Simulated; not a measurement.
Starting structure for a constructed model of the (0001) surface of hcp Ti, a pseudomorphic layer of Os in the other hollow (bottom of the slab: a bare face, its two planes held).

```yaml
crystal:
  lattice:
    - [2.93864, 0.00000, 0.00000]
    - [-1.46932, 2.54493, 0.00000]
    - [0.00000, 0.00000, 30.50000]
  atoms:
    - { symbol: Ti, position: [0.66667, 0.33333, 0.26566] }
    - { symbol: Ti, position: [0.33333, 0.66667, 0.34191] }
    - { symbol: Ti, position: [0.66667, 0.33333, 0.41817] }
    - { symbol: Ti, position: [0.33333, 0.66667, 0.49442] }
    - { symbol: Ti, position: [0.66667, 0.33333, 0.57068] }
    - { symbol: Ti, position: [0.33333, 0.66667, 0.64693] }
    - { symbol: Os, position: [0.00000, 0.00000, 0.73434] }
```

All values below come from PBE (plane waves to 420 eV, PAW).

Set-up: 7 atoms, 14.3 Å thick at the start; mesh 15x15x1; 0.1 eV smearing; dipole correction on; 2 atoms held, the rest relaxed; held to the start's symmetry, so lower structures may exist; no spin, no spin-orbit, no U. Held atoms (counted from 1): 1, 2.

### Question
Which atoms move most when this structure relaxes, how far, and what energy is gained?

### Answer
the energy falls by 1.26 eV. In PBE it is, or lies within 0.01 eV a 1x1 cell of, the lowest of the 2 structures of its composition computed so far; larger cells were not tried. Moves over a fifth of the largest (Å, atoms counted from 1):

```tsv
atom	Δx	Δy	Δz
Os7	0.00	0.00	-0.72
```

Path of the relaxation:

```json
[
 {"step": "1", "E − E_final (eV)": "1.261", "largest force component (eV/Å)": "2.070"},
 {"step": "2", "E − E_final (eV)": "0.652", "largest force component (eV/Å)": "1.733"},
 {"step": "3", "E − E_final (eV)": "0.214", "largest force component (eV/Å)": "1.439"},
 {"step": "4", "E − E_final (eV)": "0.086", "largest force component (eV/Å)": "1.348"},
 {"step": "5", "E − E_final (eV)": "0.012", "largest force component (eV/Å)": "0.270"},
 {"step": "6", "E − E_final (eV)": "0.003", "largest force component (eV/Å)": "0.108"},
 {"step": "7", "E − E_final (eV)": "0.000", "largest force component (eV/Å)": "0.021"},
 {"step": "8", "E − E_final (eV)": "0.000", "largest force component (eV/Å)": "0.015"}
]
```
